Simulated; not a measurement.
The parent structure is NbN in the rock salt structure (space group Fm-3m, No. 225; a = 4.412 Å; relaxed with 0.1 eV smearing). Axes: x, y, z lie along the cube axes.

Structures relaxed with r2SCAN (PAW, spin-orbit coupling left out), earlier PAW set.

Base:

Simulated powder pattern, Cu Kα1, λ = 1.54056 Å (kinematic, ideal powder, no thermal factors, no anomalous dispersion; the 8 strongest lines at most, above 2 %, up to 2θ = 90°):

```tsv
2θ (°)	I/Imax (%)	hkl
35.20	100	(111)
40.87	86	(200)
59.18	54	(220)
70.76	41	(311)
74.42	18	(222)
88.58	8.8	(400)
```

It is then changed as follows: uniaxial stress, 2 GPa compression along z; all other stress components relax to zero.

Task: Predict the new powder pattern.

Result: 
Simulated powder pattern, Cu Kα1, λ = 1.54056 Å (kinematic, ideal powder, no thermal factors, no anomalous dispersion; the 8 strongest lines at most, above 2 %, up to 2θ = 90°):

```
2θ (°)  I/Imax (%)    hkl
------  ----------  -----
35.23          100  (111)
40.85           57  (200)
41.00           28  (002)
59.14           18  (220)
59.26           36  (202)
70.75           27  (311)
70.96           14  (113)
74.48           18  (222)
```

The indices refer to the base's conventional cell; one index is shown for lines that coincide. The space group is now I4/mmm (No. 139).

Load acts through the strain it causes; cell and atoms are relaxed under it. Beyond what the load breaks, stability against distortions was not tested. The final runs are not spin-polarised.
